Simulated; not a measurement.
A run: ScCuO2 with a change (uniaxial strain ε_zz = +0.75 %); PBEsol (plane waves to 420 eV, PAW, without spin-orbit coupling).

Input:

Input:
```yaml
crystal:
  lattice:
    - [3.2028624992, 0, 0]
    - [-1.6014312496, 2.7737602891, 0]
    - [0, 0, 11.3689755334]
  atoms:
    - { symbol: Cu, position: [0.3333333333, 0.6666666667, 0.25] }
    - { symbol: Cu, position: [0.6666666667, 0.3333333333, 0.75] }
    - { symbol: Sc, position: [0, 0, 0] }
    - { symbol: Sc, position: [0, 0, 0.5] }
    - { symbol: O, position: [0.3333333333, 0.6666666667, 0.0894714928] }
    - { symbol: O, position: [0.6666666667, 0.3333333333, 0.5894714928] }
    - { symbol: O, position: [0.3333333333, 0.6666666667, 0.4105285072] }
    - { symbol: O, position: [0.6666666667, 0.3333333333, 0.9105285072] }
basis: { ecutwfc: 420, ecutrho_ratio: 4, xc_grid: 2, fft_grid_basis: typed }
kpoints: { mp_grid: { grid: [12, 12, 3] } }
hamiltonian:
  xc: pbesol
  dispersion: none
  pseudopotentials: { kind: paw }
scf: { occupations: { method: fermi_dirac, width: 0.05 }, convergence: { dr2_threshold: 0.0000000008 } }
relax: { f_tol: 0.005, max_steps: 50 }
output: { forces: true, stress: true }
checkpoint: { write: state.ck, write_every: 1000 }
```

Output (explanatory and most iteration lines left out):

```
Relaxation: its limit of steps is 50 (relax.max_steps)
Pseudopotential: Cu, paw, valence charge 19
Pseudopotential: Sc, paw, valence charge 11
Pseudopotential: O, paw, valence charge 6
Crystal: 8 atoms, lattice volume = 101.002 Å³
Basis set: ecut = 420 eV, 1981 PW (Γ), exchange–correlation on 48×48×160 points (8 copies of the dense FFT grid, shifted against one another)
Bands: 51, of which v1, the nominal top of the filled ones, is band 42 counted from 1 (41 counted from 0)
Symmetry: 24 space group operations
Space group: P63/mmc (ITA 194), of the structure as read, at distance tolerance 4.7e-5 Å
k-points: 38 of 432
Functional: x = pbesol(κ = 0.804, μ = 0.12345679012345678), c = pbesol(β = 0.046)
SCF iter   1: F=—  HF=-19652.781312 eV  |F-HF|=—  |Δ(HF+E_count)|=         —  Δρ=1.74e-2  dr2=2.29e-1  ethr=1.77e-3  ⟨swp⟩=5.7  Hψ=6539  notcnv=0  defer=2
SCF iter   2: F=—  HF=-19652.738478 eV  |F-HF|=—  |Δ(HF+E_count)|=   4.28e-2  Δρ=8.60e-3  dr2=4.50e-2  ethr=2.73e-4  ⟨swp⟩=2.4  Hψ=3479  notcnv=0  defer=42
SCF 1 converged in 10 iterations: F = -19652.725940 eV  dr2 = 1.89e-10
relax step   1: F+E_penalty+E_count = -19652.72594044 eV  Δ(F+E_penalty+E_count) = +0.000e0 eV  max|allowed force component| = 9.889e-2 eV/Å  Δτ_max = 0.0000 Å  (10 SCF iters, accepted)
Crystal: 8 atoms, lattice volume = 101.002 Å³
SCF iter   1: F=—  HF=-19652.726606 eV  |F-HF|=—  |Δ(HF+E_count)|=         —  Δρ=2.55e-4  dr2=2.73e-5  ethr=3.20e-8  ⟨swp⟩=2.0  Hψ=5231  notcnv=0  defer=42
SCF iter   2: F=—  HF=-19652.726480 eV  |F-HF|=—  |Δ(HF+E_count)|=   1.25e-4  Δρ=1.42e-4  dr2=9.87e-6  ethr=3.20e-8  ⟨swp⟩=2.0  Hψ=2732  notcnv=0  defer=42
SCF 2 converged in 7 iterations: F = -19652.726488 eV  dr2 = 4.08e-10
relax step   2: F+E_penalty+E_count = -19652.72648769 eV  Δ(F+E_penalty+E_count) = -5.473e-4 eV  max|allowed force component| = 4.868e-2 eV/Å  Δτ_max = 0.0019 Å  (7 SCF iters, accepted)
Crystal: 8 atoms, lattice volume = 101.002 Å³
SCF iter   1: F=—  HF=-19652.726794 eV  |F-HF|=—  |Δ(HF+E_count)|=         —  Δρ=2.48e-4  dr2=2.61e-5  ethr=3.05e-7  ⟨swp⟩=2.0  Hψ=3534  notcnv=0  defer=42
SCF iter   2: F=—  HF=-19652.726656 eV  |F-HF|=—  |Δ(HF+E_count)|=   1.38e-4  Δρ=1.39e-4  dr2=9.54e-6  ethr=3.11e-8  ⟨swp⟩=2.1  Hψ=3040  notcnv=0  defer=42
SCF 3 converged in 7 iterations: F = -19652.726662 eV  dr2 = 4.22e-10
relax step   3: F+E_penalty+E_count = -19652.72666197 eV  Δ(F+E_penalty+E_count) = -1.743e-4 eV  max|allowed force component| = 1.342e-4 eV/Å  Δτ_max = 0.0018 Å  (7 SCF iters, accepted)
SCF converged after 7 iterations
Free energy (F): -19652.726662 eV
Internal energy: -19652.726662 eV  (E = F + TS)
E sigma→0 (E₀):  -19652.726662 eV
Fermi energy:    10.646032 eV
--- Forces (eV/Å), atoms counted from 1 ---
  atom   1  Cu     0.00000000    -0.00000000     0.00000000
  atom   2  Cu     0.00000000     0.00000000     0.00000000
  atom   3  Sc    -0.00000000     0.00000000    -0.00000000
  atom   4  Sc     0.00000000     0.00000000     0.00000000
  atom   5  O      0.00000000    -0.00000000    -0.00013417
  atom   6  O      0.00000000     0.00000000    -0.00013417
  atom   7  O      0.00000000    -0.00000000     0.00013417
  atom   8  O      0.00000000     0.00000000     0.00013417
--- Stress (GPa, compression-positive) ---
       -0.794070       0.000000       0.000000
        0.000000      -0.794070       0.000000
        0.000000       0.000000      -2.890267
  P = ⅓ Tr σ = -1.4928 GPa (-14.928 kbar)
--- Relaxed structure (3 steps of the walk, 3 accepted, 0 SCFs on fresh bases) ---
  atoms:
    - { symbol: Cu, position: [0.3333333333333333, 0.6666666666666666, 0.25] }
    - { symbol: Cu, position: [0.6666666666666666, 0.3333333333333333, 0.75] }
    - { symbol: Sc, position: [-3.525707214180283e-36, 1.717765754317696e-36, -3.5292133746080893e-37] }
    - { symbol: Sc, position: [-3.525707214180283e-36, 1.717765754317696e-36, 0.5] }
    - { symbol: O, position: [0.3333333333333333, 0.6666666666666666, 0.08979235617096958] }
    - { symbol: O, position: [0.6666666666666666, 0.3333333333333333, 0.5897923561709697] }
    - { symbol: O, position: [0.3333333333333333, 0.6666666666666666, 0.41020764382903036] }
    - { symbol: O, position: [0.6666666666666666, 0.3333333333333333, 0.9102076438290304] }
```

No phonon test of stability was made. No Hubbard U is applied. All final runs are without spin polarisation. The cell was made from ScCuO₂ (space group P6_3/mmc, No. 194) by this change: uniaxial strain ε_zz = +0.75 %.
